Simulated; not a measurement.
# BaAg2GeS4: response to strain

Take BaAg2GeS4 (space group I-42m, No. 121) as the base.

Space group I-42m (No. 121); a = 6.8460 Å, b = 6.8460 Å, c = 8.2794 Å, α = 90.00°, β = 90.00°, γ = 90.00°

| atom | site | symmetry | x | y | z |
|---|---|---|---|---|---|
| Ge | 2b | -42m | 0.0000 | 0.0000 | 0.5000 |
| Ag | 4d | -4.. | 0.0000 | 0.5000 | 0.2500 |
| S | 8i | ..m | 0.1897 | 0.1897 | 0.3440 |
| Ba | 2a | -42m | 0.0000 | 0.0000 | 0.0000 |
(The calculation used a cell of 8 atoms; values per cell refer to that cell.)

Strains are applied to the cell and any free atomic positions relax.

Computed with PBE, no SOC.

Notes on the quantities. pressure: mean of the normal stresses, compression positive; energy relative to the base: free energy F.

```json
[
 {"case": "base", "smallest direct gap": "1.22 eV", "largest internal atomic displacement": "–", "pressure": "0.00 GPa", "energy relative to the base": "0 meV/atom", "band gap": "0.55 eV"},
 {"case": "isotropic strain −3.00 %", "smallest direct gap": "1.04 eV", "largest internal atomic displacement": "0.038 Å", "pressure": "5.65 GPa", "energy relative to the base": "+34 meV/atom", "band gap": "0.72 eV"},
 {"case": "isotropic strain −2.25 %", "smallest direct gap": "1.08 eV", "largest internal atomic displacement": "0.029 Å", "pressure": "?", "energy relative to the base": "+19 meV/atom", "band gap": "0.67 eV"},
 {"case": "isotropic strain −1.50 %", "smallest direct gap": "1.13 eV", "largest internal atomic displacement": "0.020 Å", "pressure": "2.50 GPa", "energy relative to the base": "+8.0 meV/atom", "band gap": "0.63 eV"},
 {"case": "isotropic strain −0.75 %", "smallest direct gap": "1.17 eV", "largest internal atomic displacement": "0.010 Å", "pressure": "1.18 GPa", "energy relative to the base": "?", "band gap": "0.59 eV"}
]
```

### Question
Fill in the withheld entries from the trend.

### Answer

- isotropic strain −2.25 %, pressure: 3.99 GPa
- isotropic strain −0.75 %, energy relative to the base: +1.9 meV/atom

Gaps are read on the SCF mesh and a high-symmetry path. Whether these cells are dynamically stable was not tested.
